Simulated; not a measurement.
# Input and output of a self-consistent single point for Mg₂Zn (P6_3/mmc, 6 atoms in the cell) (unnamed code)

Method: LDA (PW92), PAW files made with PBE (plane waves; the unnamed code).

This input was run:

Unnamed-code input:
```yaml
crystal:
  lattice:
    - [3.08820000, 0.00000000, 0.00000000]
    - [-1.54410000, 2.67446000, 0.00000000]
    - [0.00000000, 0.00000000, 14.52655000]
  atoms:
    - { symbol: Mg, position: [0.33333300, 0.66666700, 0.40818000] }
    - { symbol: Mg, position: [0.66666700, 0.33333300, 0.59182000] }
    - { symbol: Mg, position: [0.66666700, 0.33333300, 0.90818000] }
    - { symbol: Mg, position: [0.33333300, 0.66666700, 0.09182000] }
    - { symbol: Zn, position: [0.66666700, 0.33333300, 0.25000000] }
    - { symbol: Zn, position: [0.33333300, 0.66666700, 0.75000000] }
kpoints:
  mp_grid: { grid: [10, 10, 2] }
hamiltonian:
  xc: lda
  pseudopotentials: { paw: { folder: ./paw }, kind: paw }
scf:
  occupations: { method: gaussian, width: 0.136 eV }
output:
  forces: true
  eigenvalues: true
  stress: true
```

The program printed (abridged):

```
WARN the atoms were moved onto the symmetric positions of the space group found under crystal.symmetry.tolerance 1.0e-5 (fractional …
WARN basis.ecutwfc = 420 eV, the default
WARN dft: RAYON_NUM_THREADS=1 ignored (pool sized by the plan → 1); use --threads N
Pseudopotentials: kind: paw
Pseudopotential: Mg, paw, valence charge 10
Pseudopotential: Zn, paw, valence charge 12
Crystal: 6 atoms, lattice volume = 119.979 Å³
Basis set: ecut = 420 eV, 2329 PW (Γ)
Bands: 39, of which v1, the nominal top of the filled ones, is band 32 counted from 1 (31 counted from 0)
Symmetry: 24 space group operations
Space group: P63/mmc (ITA 194), of the structure as read, at distance tolerance 4.9e-5 Å
k-points: 28 of 200
PAW frozen core: Mg, regenerated for the run's functional, and the local potential with it
PAW frozen core: Zn, regenerated for the run's functional, and the local potential with it
Initial density: superposition of atomic densities (chi_scale 0.1, normalization cell, long waves kept (reshape's long-wave potential 0.19 eV rms))
Initial wavefunctions: pseudopotential atomic-orbital guess
Eigensolver: davidson
Functional: x = slater, c = lda
SCF iter   1: F=—  HF=-14100.350735 eV  |F-HF|=—  |Δ(HF+E_count)|=         —  Δρ=6.55e-2  dr2=8.70e0  ethr=3.10e-3  ⟨swp⟩=9.4  Hψ=5520  notcnv=0  defer=6
all-band conjugate gradients solve this SCF's bands
preconditioner: auto → Kerker (q_TF=auto, 2.457 Å⁻¹)
SCF iter   2: F=—  HF=-14099.226586 eV  |F-HF|=—  |Δ(HF+E_count)|=    1.12e0  Δρ=2.54e-2  dr2=1.84e0  ethr=3.10e-3  ⟨swp⟩=3.0  Hψ=2021  notcnv=0  defer=45
SCF iter   3: F=—  HF=-14098.886211 eV  |F-HF|=—  |Δ(HF+E_count)|=   3.40e-1  Δρ=1.38e-2  dr2=1.20e0  ethr=2.87e-3  ⟨swp⟩=2.1  Hψ=1901  notcnv=0  defer=43
SCF iter   4: F=—  HF=-14098.699767 eV  |F-HF|=—  |Δ(HF+E_count)|=   1.86e-1  Δρ=6.48e-3  dr2=5.99e-2  ethr=1.88e-3  ⟨swp⟩=3.1  Hψ=1559  notcnv=0  defer=43
SCF iter   5: F=—  HF=-14098.702686 eV  |F-HF|=—  |Δ(HF+E_count)|=   2.92e-3  Δρ=2.93e-3  dr2=7.74e-3  ethr=9.35e-5  ⟨swp⟩=1.5  Hψ=1388  notcnv=0  defer=41
SCF iter   6: F=—  HF=-14098.700201 eV  |F-HF|=—  |Δ(HF+E_count)|=   2.48e-3  Δρ=7.71e-4  dr2=6.11e-4  ethr=1.21e-5  ⟨swp⟩=2.0  Hψ=1442  notcnv=0  defer=41
SCF iter   7: F=—  HF=-14098.700250 eV  |F-HF|=—  |Δ(HF+E_count)|=   4.84e-5  Δρ=2.06e-4  dr2=3.04e-5  ethr=9.55e-7  ⟨swp⟩=1.8  Hψ=1123  notcnv=0  defer=41
SCF iter   8: F=—  HF=-14098.700244 eV  |F-HF|=—  |Δ(HF+E_count)|=   5.47e-6  Δρ=1.84e-5  dr2=4.41e-7  ethr=4.75e-8  ⟨swp⟩=2.0  Hψ=1470  notcnv=0  defer=41
SCF iter   9: F=-14098.700244 eV  HF=-14098.700244 eV  |F-HF|=3.60e-8  |Δ(HF+E_count)|=   1.27e-7  Δρ=7.51e-6  dr2=4.93e-8  ethr=1.56e-10  ⟨swp⟩=11.1  Hψ=5489  notcnv=0
SCF 1 converged in 9 iterations: F = -14098.700244 eV  dr2 = 4.93e-8
SCF converged after 9 iterations
Free energy (F): -14098.700244 eV
Harris-Foulkes:  -14098.700244 eV  (|F-HF|=3.60e-8)
Internal energy: -14098.672954 eV  (E = F + TS)
E sigma→0 (E₀):  -14098.686599 eV
Entropy (-TS):   -0.027290 eV (-4.548 meV/atom)
Fermi energy:    6.878416 eV
--- Per-component energies (eV) ---
  E_band       = -1375.496801
  E_kinetic    = 573.816827
  E_local      = -10683.998050  (includes V_loc(G=0)·N_el)
  E_nonlocal   = 2421.370238
  E_hartree    = 3782.797931
  E_xc         = -259.011496
  E_vxc        = -237.678603  (∫ρ·V_xc dr)
  E_paw        = -4765.523304  (= ΣΔE_a)
  E_vpaw       = -1014.596306  (= ΣTr[D̂ρ^β])
  E_aug_tail   = -0.001027  (compensation charges beyond the density's cutoff)
  E_ewald      = -5171.840277
  E_core_change = 3.716205  (= ΣΔE_core)
  E_smearing   = -0.027290  (= −TS)
  E_closure    = 0.000000  (closes the sum)
  Σ components = -14098.700244   (vs F -14098.700244, Δ=0.00e0)
--- Forces (eV/Å), atoms counted from 1 ---
  atom   1  Mg    -0.00000000     0.00000000    -0.16331224
  atom   2  Mg     0.00000000     0.00000000     0.16331224
  atom   3  Mg     0.00000000     0.00000000    -0.16331224
  atom   4  Mg     0.00000000     0.00000000     0.16331224
  atom   5  Zn    -0.00000000     0.00000000     0.00000000
  atom   6  Zn    -0.00000000     0.00000000     0.00000000
  max |Σ_I F_I| component: 1.85e-17 eV/Å
--- Stress (GPa, compression-positive) ---
       -2.785198       0.000000       0.000000
       -0.000000      -2.785198       0.000000
        0.000000       0.000000      -4.267115
  P = ⅓ Tr σ = -3.2792 GPa (-32.792 kbar)
  The stress holds the Pulay correction. Without it, at fixed plane waves, as pw.x and ABINIT print it: P = -3.2983 GPa
--- Band table (eV; the first three rows and the last of 28) ---
  k-point 0: bands = ["-68.5006", "-68.5006", "-68.4992", "-68.4992", "-35.9312", "-35.9310", "-35.9152", "-35.9150", "-35.9113", "-35.9113", "-35.9113", "-35.9113", "-35.9093", "-35.9093", "-35.9093", "-35.9093", "-1.3048", "-1.0593", "-0.6773", [...]
  k-point 1: bands = ["-68.5006", "-68.5006", "-68.4992", "-68.4992", "-35.9311", "-35.9311", "-35.9151", "-35.9151", "-35.9113", "-35.9113", "-35.9113", "-35.9113", "-35.9093", "-35.9093", "-35.9093", "-35.9093", "-1.1949", "-1.1949", "-0.6544", [...]
  k-point 2: bands = ["-68.5002", "-68.5002", "-68.4989", "-68.4989", "-35.9305", "-35.9303", "-35.9162", "-35.9161", "-35.9136", "-35.9135", "-35.9127", "-35.9127", "-35.9122", "-35.9122", "-35.9101", "-35.9101", "-1.0911", "-0.8636", "-0.6479", [...]
  k-point 27: bands = ["-68.4963", "-68.4963", "-68.4961", "-68.4961", "-35.9399", "-35.9399", "-35.9385", "-35.9385", "-35.9332", "-35.9332", "-35.9308", "-35.9308", "-35.9179", "-35.9179", "-35.9161", "-35.9161", "-0.5603", "-0.5603", "-0.4867", [...]
```

The run converged in 9 iterations.

The starting cell comes from a database of computed structures (which also holds hypothetical and non-ambient phases and stackings), without a prior relaxation at this level. With a pressure of about -3 GPa the cell is away from its equilibrium volume at this level. The unnamed code's pressure includes its estimate of the finite-basis (Pulay) stress.
